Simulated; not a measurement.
Effect of tensor shear ε_xy = +1.14 % on Li2S

Base system: Li$_{2}$S in the anti-fluorite structure (space group Fm-3m, No. 225; a = 5.706 Å). Axes: x, y, z lie along the cube axes.

Modification: a pure shear with ε_xy = ε_yx = 0.0114; the atoms relax in the strained cell.

Method: PBE, PAW, cutoff 420 eV, scalar-relativistic without spin-orbit coupling. Γ-centred 10×10×10 mesh, Fermi–Dirac width 0.05 eV.

```tsv
quantity	base	changed	shift
volume per atom	15.48 Å³	15.48 Å³	0.00 Å³
space group	Fm-3m (No. 225)	Immm (No. 71)	–
shortest interatomic distance	2.471 Å	2.456 Å	-0.015 Å
energy relative to the base (free energy F)	0 meV/atom	+0.8 meV/atom	+0.8 meV/atom
pressure (mean of the normal stresses, compression positive)	0.00 GPa	0.02 GPa	+0.02 GPa
band gap	3.39 eV	3.35 eV	-0.04 eV
gap character	–	indirect, Γ → X	–
smallest direct gap	4.25 eV	4.19 eV	-0.052 eV
electron mass	0.64 mₑ along k, 0.34 mₑ across (at X)	0.64 mₑ along k, 0.34 mₑ across (at X)	–
valence-band top at Γ (three highest levels, from the VBM)	0.00, 0.00, 0.00 eV	0.00, -0.04, -0.08 eV	–
stress (xx, yy, zz, yz, xz, xy; compression positive)	–	(0.02, 0.02, 0.02, 0.00, 0.00, -0.76) GPa	–
```

Effective masses come from finite differences of ±0.01 Å⁻¹. Along k means along the line from Γ to the band edge. Whether these cells are dynamically stable was not tested. Labels are those of the standard path for the cell's own space group.
